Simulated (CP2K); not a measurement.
## A short convergence ladder for Ba2H3I (P-3m1, 6 atoms in the cell)

```xyz
6
Lattice="4.5137 0.0000 0.0000 -2.2569 3.9090 0.0000 0.0000 0.0000 8.0790" Properties=species:S:1:pos:R:3 pbc="T T T"
Ba     2.2569     1.3030     5.5318
Ba     0.0000     2.6060     2.5471
H      2.2569     1.3030     2.8769
H      0.0000     2.6060     5.2020
H      0.0000     0.0000     4.0395
I      0.0000     0.0000     0.0000
```

Base method: LDA (Pade form), GPW, DZVP-MOLOPT-SR-GTH basis, GTH-PADE potentials (GTH_POTENTIALS) in CP2K.

Base settings: CUTOFF = 500 Ry; REL_CUTOFF = 50 Ry; KPOINTS/SCHEME = MONKHORST-PACK 3 3 2; GAMMA_CENTERED = T; XC_FUNCTIONAL = PADE; Ba/BASIS_SET = DZVP-MOLOPT-SR-GTH-q10; Ba/POTENTIAL = GTH-PADE-q10; H/BASIS_SET = DZVP-MOLOPT-SR-GTH-q1; H/POTENTIAL = GTH-PADE-q1; I/BASIS_SET = DZVP-MOLOPT-SR-GTH-q7.

Core times come from one kind of shared machine, to one figure; runs under 30 s give none.

**The size of the supercell around a displaced atom**

On Ba₂H₃I (P-3m1, 6 atoms in the cell), and larger cells.

In this ladder: SMEAR/METHOD = FERMI_DIRAC; ELECTRONIC_TEMPERATURE = 580.23 K.

Steps: 1 x 1 x 1 supercell, one H atom moved by 0.02 angstrom along z; 2 x 1 x 1 supercell, one H atom moved by 0.02 angstrom along z; 2 x 2 x 1 supercell, one H atom moved by 0.02 angstrom along z. The k-meshes are 3 3 2, 2 3 2 and 2 2 2. Halving 3 was rounded up to 2, so the in-plane sampling is denser in the larger cells, and part of the change along the ladder may come from that.

Only quantities that move along the ladder and can be compared are tabulated.

```csv
atoms,largest change of a force by the displacement (eV/Å),core time / last (rough)
6,0.0214,0.2
12,0.0132,0.5
24,0.0103,1
```

Smallest size that holds the largest change of a force by the displacement within 0.005 eV/Å: not settled: the last two steps still differ by 0.0029 eV/Å, over half the tolerance, so the ladder does not show it.

On the base run: the starting cell comes from a database of computed structures (which also holds hypothetical and non-ambient phases and stackings), without a prior relaxation at this level. Its lattice was rescaled by up to half a per cent. Values carry the incompleteness of an atom-centred basis. In the base run, with a pressure of about -4 GPa the cell is away from its equilibrium volume at this level.

Left out of this page: 1 run of the series stopped by limits of time or memory.
